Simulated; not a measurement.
Stackings of InAs, each relaxed in full; most need not occur in nature. Hexagonality is the share of layers with hexagonal neighbours. Left out are stackings that lost their coordination; one stacking stands for each hexagonality.

Methods: PBE (plane waves to 420 eV, PAW); HSE06 (plane waves to 420 eV, PAW). Geometries and values that name no level are of the first. Spin–orbit coupling is left out; PBE gaps are too small against experiment. HSE06 ran on meshes of its own (6×6×1, 6×6×6, 6×6×3, 6×6×2); its edges and gaps are taken over the mesh and over extra points off it, mostly where PBE has its edges.

```
polytype (h, c layers)  hexagonality (%)  energy over the cubic stacking (meV/atom)
----------------------  ----------------  -----------------------------------------
3C (c)                                 0                                        0.0
7H (hcccchc)                       28.60                                        2.5
18R (hcccch)                       33.30                                        2.9
15R (hcchc)                        40.00                                        3.5
24R (hcccchhh)                     50.00                                        4.3
7H (hcchhch)                       57.10                                   withheld
9R (hch)                           66.70                                        5.8
8H (hchhhchh)                      75.00                                        6.5
2H (hh)                            100.0                                        8.6
```

Q: Fit y = a + b x to the rows shown by least squares, with x the second column and y the third, and predict the withheld row.

A: The fit gives a = 0.03 and b = 0.0861, with a root-mean-square miss of 0.03 on the rows shown. At x = 57.10 it predicts 4.9; the run gives 5.0, a miss of -0.1.
